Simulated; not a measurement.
## Several settings converged on Cs3Bi (Fm-3m, 4 atoms in the cell)

```yaml
crystal:
  lattice:
    - [0.00000, 4.67311, 4.67311]
    - [4.67311, 0.00000, 4.67311]
    - [4.67311, 4.67311, 0.00000]
  atoms:
    - { symbol: Cs, position: [0.25000, 0.25000, 0.25000] }
    - { symbol: Cs, position: [0.75000, 0.75000, 0.75000] }
    - { symbol: Cs, position: [0.50000, 0.50000, 0.50000] }
    - { symbol: Bi, position: [0.00000, 0.00000, 0.00000] }
```

Base method: LDA (PW92), default PAW files made with PBE (plane waves), without spin–orbit coupling. That coupling is strong in Bi and can close the small gap found here, so the dielectric constants and phonons below are those of the insulator that this level gives.

Base settings: basis.ecutwfc = 420 eV; kpoints.mp_grid.grid = 5 5 5; hamiltonian.xc = lda; hamiltonian.pseudopotentials = {kind: paw} (the program's default PAW files); scf.occupations.method = gaussian; scf.occupations.width = 0.272 eV.

The count of work is k-points × plane waves × bands × iterations; it is no time. Core times come from one kind of shared machine, to one figure; runs under 30 s give none.

**Zone-centre phonons against the mesh**

In this ladder: scf.occupations.method = fixed; scf.occupations.width = default; phonons.method = dfpt; phonons.dielectric = true; phonons.rigid_motions = translations.

Frequencies are those of the unrelaxed cell, without the LO-TO term of polar crystals. A negative one stands for an imaginary frequency. The times include the response to an electric field, which is solved on a denser mesh of its own (8 8 8 for the step 2 2 2), so they do not simply grow with the mesh listed.

Only quantities that move along the ladder and can be compared are tabulated.

```tsv
kpoints.mp_grid.grid	highest zone-centre frequency (cm⁻¹)	lowest optical frequency (cm⁻¹)	core time / last (rough)
2 2 2	49.1	-32.7	0.6
3 3 3	55.2	20.8	0.4
4 4 4	54.8	22.7	0.6
6 6 6	55.1	23.9	0.6
7 7 7	55.1	24.0	1
```

Coarsest kpoints.mp_grid.grid that holds the highest zone-centre frequency within 5 cm⁻¹ of the last step, with all finer ones: 3 3 3, at about 0.4 of the last step's time; the step before is off by 6.0 cm⁻¹.

Coarsest kpoints.mp_grid.grid that holds the lowest optical frequency within 5 cm⁻¹ of the last step, with all finer ones: 3 3 3, at about 0.4 of the last step's time; the step before is off by 57 cm⁻¹.

**The dielectric constant against the mesh**

In this ladder: scf.occupations.method = fixed; scf.occupations.width = default; dielectric = true; dielectric.field_mesh = kpoints.

Only quantities that move along the ladder and can be compared are tabulated.

| kpoints.mp_grid.grid | largest Born charge (mean of the diagonal), magnitude; it is Bi's and negative (e) | mean ε∞ | core time / last (rough) |
|---|---|---|---|
| 2 2 2 | 3.118 | 7.228 | – |
| 4 4 4 | 3.119 | 8.762 | – |
| 6 6 6 | 3.126 | 9.246 | 0.2 |
| 9 9 9 | 3.130 | 9.410 | 0.6 |
| 11 11 11 | 3.131 | 9.445 | 1 |

Coarsest kpoints.mp_grid.grid that holds the mean ε∞ within 0.1 of the last step, with all finer ones: 9 9 9; the step before is off by 0.20.

Coarsest kpoints.mp_grid.grid that holds the largest Born charge (mean of the diagonal) within 0.01 e of the last step, with all finer ones: 6 6 6, at about 0.2 of the last step's time; the step before is off by 0.012 e.

**The size of a vacancy's supercell**

On Cs3Bi (Fm-3m, 8 atoms in the cell), and larger cells.

Steps: 2 x 1 x 1 supercell, one Cs atom taken out, nothing relaxed; 2 x 2 x 1 supercell, one Cs atom taken out, nothing relaxed; and so on, with the mesh thinned in proportion.

Only quantities that move along the ladder and can be compared are tabulated.

| atoms | energy of the cell with the vacancy less the whole one (holds the removed atom on the program's zero: only its change counts) (eV) | count of work / last |
|---|---|---|
| 8 | 5505.769 | 0.32 |
| 16 | 5505.732 | 1.00 |
| 32 | 5505.694 | 1.0 |

Smallest size that holds the energy of the cell with the vacancy less the whole one (holds the removed atom on the program's zero: only its change counts) within 0.05 eV: not settled: the last two steps still differ by 0.037 eV, over half the tolerance, so the ladder does not show it.

On the base run: the starting cell comes from a database of computed structures (which also holds hypothetical and non-ambient phases and stackings), without a prior relaxation at this level. Its lattice was rescaled by up to half a per cent.

Keys are those of the program.
